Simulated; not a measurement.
Starting geometry of a relaxation of a model of amorphous Hf₃₂La₄O₇₀, as a machine-learned potential (CHGNet) left it. It is a model cell: composition and starting density were chosen by hand, and all elements were melted together.

```yaml
crystal:
  lattice:
    - [11.43079, 0.00000, 0.00000]
    - [0.00000, 11.43079, 0.00000]
    - [0.00000, 0.00000, 11.43079]
  atoms:
    - { symbol: Hf, position: [0.69595, 0.22292, 0.95027] }
    - { symbol: Hf, position: [0.28045, 0.51168, 0.76966] }
    - { symbol: Hf, position: [0.98316, 0.86110, 0.29563] }
    - { symbol: Hf, position: [0.43872, 0.28143, 0.86114] }
    - { symbol: Hf, position: [0.23230, 0.09564, 0.94846] }
    - { symbol: Hf, position: [0.50183, 0.71341, 0.63599] }
    - { symbol: Hf, position: [0.49800, 0.26097, 0.33207] }
    - { symbol: Hf, position: [0.47101, 0.57290, 0.33713] }
    - { symbol: Hf, position: [0.27912, 0.84058, 0.42448] }
    - { symbol: Hf, position: [0.48198, 0.99553, 0.16408] }
    - { symbol: Hf, position: [0.85331, 0.68566, 0.01442] }
    - { symbol: Hf, position: [0.76799, 0.95128, 0.11288] }
    - { symbol: Hf, position: [0.67343, 0.10530, 0.68661] }
    - { symbol: Hf, position: [0.54990, 0.94977, 0.46788] }
    - { symbol: Hf, position: [0.02828, 0.40481, 0.96009] }
    - { symbol: Hf, position: [0.58348, 0.72328, 0.11776] }
    - { symbol: Hf, position: [0.03917, 0.50998, 0.22953] }
    - { symbol: Hf, position: [0.35520, 0.44387, 0.09040] }
    - { symbol: Hf, position: [0.97739, 0.18147, 0.10242] }
    - { symbol: Hf, position: [0.91555, 0.61216, 0.74583] }
    - { symbol: Hf, position: [0.37960, 0.98984, 0.71579] }
    - { symbol: Hf, position: [0.76977, 0.37384, 0.17166] }
    - { symbol: Hf, position: [0.10152, 0.04303, 0.57877] }
    - { symbol: Hf, position: [0.92254, 0.03640, 0.82287] }
    - { symbol: Hf, position: [0.85447, 0.88348, 0.57084] }
    - { symbol: Hf, position: [0.39808, 0.78576, 0.90033] }
    - { symbol: Hf, position: [0.11001, 0.82066, 0.80949] }
    - { symbol: Hf, position: [0.61925, 0.52966, 0.90368] }
    - { symbol: Hf, position: [0.10000, 0.58507, 0.53775] }
    - { symbol: Hf, position: [0.77139, 0.13885, 0.36057] }
    - { symbol: Hf, position: [0.23216, 0.07646, 0.27199] }
    - { symbol: Hf, position: [0.22555, 0.33191, 0.46311] }
    - { symbol: La, position: [0.91068, 0.30052, 0.63482] }
    - { symbol: La, position: [0.76375, 0.61575, 0.42909] }
    - { symbol: La, position: [0.23912, 0.72633, 0.15254] }
    - { symbol: La, position: [0.55340, 0.40913, 0.60583] }
    - { symbol: O, position: [0.43686, 0.83855, 0.07733] }
    - { symbol: O, position: [0.78308, 0.59706, 0.86508] }
    - { symbol: O, position: [0.03093, 0.35100, 0.14212] }
    - { symbol: O, position: [0.78232, 0.96731, 0.73374] }
    - { symbol: O, position: [0.87097, 0.05967, 0.00382] }
    - { symbol: O, position: [0.44104, 0.60037, 0.51975] }
    - { symbol: O, position: [0.07057, 0.07888, 0.20253] }
    - { symbol: O, position: [0.22155, 0.75479, 0.93478] }
    - { symbol: O, position: [0.42622, 0.93420, 0.32846] }
    - { symbol: O, position: [0.90651, 0.82468, 0.13513] }
    - { symbol: O, position: [0.93726, 0.52430, 0.57415] }
    - { symbol: O, position: [0.43517, 0.60217, 0.14349] }
    - { symbol: O, position: [0.32351, 0.15190, 0.79833] }
    - { symbol: O, position: [0.11900, 0.46986, 0.39287] }
    - { symbol: O, position: [0.86236, 0.49358, 0.27478] }
    - { symbol: O, position: [0.97129, 0.55240, 0.04990] }
    - { symbol: O, position: [0.21299, 0.94065, 0.68132] }
    - { symbol: O, position: [0.59025, 0.10172, 0.37453] }
    - { symbol: O, position: [0.72965, 0.00614, 0.51762] }
    - { symbol: O, position: [0.51533, 0.05453, 0.61118] }
    - { symbol: O, position: [0.63418, 0.35702, 0.05708] }
    - { symbol: O, position: [0.35685, 0.66800, 0.75793] }
    - { symbol: O, position: [0.62132, 0.79200, 0.52382] }
    - { symbol: O, position: [0.09524, 0.65307, 0.71492] }
    - { symbol: O, position: [0.99123, 0.90803, 0.69385] }
    - { symbol: O, position: [0.21215, 0.47143, 0.60743] }
    - { symbol: O, position: [0.53304, 0.67904, 0.94468] }
    - { symbol: O, position: [0.40262, 0.86441, 0.55396] }
    - { symbol: O, position: [0.84687, 0.21938, 0.21579] }
    - { symbol: O, position: [0.71905, 0.80986, 0.01487] }
    - { symbol: O, position: [0.09096, 0.98015, 0.89734] }
    - { symbol: O, position: [0.42714, 0.46762, 0.92801] }
    - { symbol: O, position: [0.20776, 0.51740, 0.14450] }
    - { symbol: O, position: [0.43157, 0.40752, 0.24973] }
    - { symbol: O, position: [0.69603, 0.25847, 0.61013] }
    - { symbol: O, position: [0.99057, 0.96237, 0.47059] }
    - { symbol: O, position: [0.40561, 0.30836, 0.47598] }
    - { symbol: O, position: [0.63281, 0.08316, 0.07019] }
    - { symbol: O, position: [0.96033, 0.74299, 0.87662] }
    - { symbol: O, position: [0.41260, 0.14686, 0.23751] }
    - { symbol: O, position: [0.58661, 0.58276, 0.72610] }
    - { symbol: O, position: [0.83837, 0.99431, 0.27204] }
    - { symbol: O, position: [0.00625, 0.13312, 0.70879] }
    - { symbol: O, position: [0.34124, 0.26772, 0.00643] }
    - { symbol: O, position: [0.60829, 0.66601, 0.28778] }
    - { symbol: O, position: [0.38526, 0.37845, 0.72593] }
    - { symbol: O, position: [0.18355, 0.46017, 0.90149] }
    - { symbol: O, position: [0.22996, 0.02111, 0.44853] }
    - { symbol: O, position: [0.88174, 0.20663, 0.46650] }
    - { symbol: O, position: [0.80155, 0.17949, 0.80781] }
    - { symbol: O, position: [0.56727, 0.14503, 0.83115] }
    - { symbol: O, position: [0.29122, 0.03134, 0.10165] }
    - { symbol: O, position: [0.62205, 0.89031, 0.20105] }
    - { symbol: O, position: [0.66810, 0.29280, 0.29644] }
    - { symbol: O, position: [0.61363, 0.35858, 0.83784] }
    - { symbol: O, position: [0.15478, 0.74137, 0.49346] }
    - { symbol: O, position: [0.34197, 0.70235, 0.33221] }
    - { symbol: O, position: [0.49093, 0.85408, 0.76252] }
    - { symbol: O, position: [0.83340, 0.71964, 0.63422] }
    - { symbol: O, position: [0.05301, 0.68460, 0.25423] }
    - { symbol: O, position: [0.95453, 0.43993, 0.80333] }
    - { symbol: O, position: [0.17017, 0.88410, 0.27928] }
    - { symbol: O, position: [0.13384, 0.22294, 0.55350] }
    - { symbol: O, position: [0.08730, 0.21673, 0.96057] }
    - { symbol: O, position: [0.33838, 0.95513, 0.88560] }
    - { symbol: O, position: [0.87258, 0.78503, 0.40860] }
    - { symbol: O, position: [0.70694, 0.58599, 0.07459] }
    - { symbol: O, position: [0.84989, 0.30925, 0.00965] }
    - { symbol: O, position: [0.60497, 0.47981, 0.42405] }
    - { symbol: O, position: [0.21887, 0.24275, 0.32000] }
```

Level of theory: PBE, scalar-relativistic without spin-orbit coupling (plane waves to 420 eV, PAW). Sampling: the zone centre alone; Fermi-Dirac width 0.02 eV; no spin polarisation. The cell may change its volume and shape.

Bonds are counted up to Hf-Hf 3.34 Å, Hf-La 3.65 Å, Hf-O 2.56 Å, La-La 3.96 Å, La-O 3.00 Å, O-O 1.58 Å. Two cations that share two anions don't count as bonded, nor two that share one unless they lie closer than Hf-Hf 3.25 Å, Hf-La 3.55 Å, La-La 3.85 Å.

**Question.** What does the relaxation do?

**Answer.** The energy falls by 17 meV/atom in 20 steps, and the largest force component goes from 0.52 to 0.029 eV/Å. Self-consistency was reached. The volume changes by -3.4 %, to 1443.4 Å³ (the energy change holds a step of up to some meV/atom where a fresh plane-wave basis is taken at the new cell). Stress components of up to 0.0 GPa stay. Mean coordination at one set of cut-offs (metal atoms count anions alone where O, N, F or Cl are present): Hf 5.84 to 6.06, La 7.00 to 6.75, O 3.07 to 3.16.

**Question.** Which 6 atoms move most, and how (Å, apart from the cell's own change and a common shift)?

**Answer.** 
```json
[
 {"atom": "O43", "dx": "0.56", "dy": "0.12", "dz": "-0.83"},
 {"atom": "O57", "dx": "-0.16", "dy": "-0.57", "dz": "-0.15"},
 {"atom": "O68", "dx": "0.30", "dy": "-0.12", "dz": "0.41"},
 {"atom": "Hf1", "dx": "0.12", "dy": "-0.46", "dz": "0.07"},
 {"atom": "O101", "dx": "-0.39", "dy": "-0.20", "dz": "-0.09"},
 {"atom": "O85", "dx": "0.12", "dy": "0.35", "dz": "-0.23"}
]
```
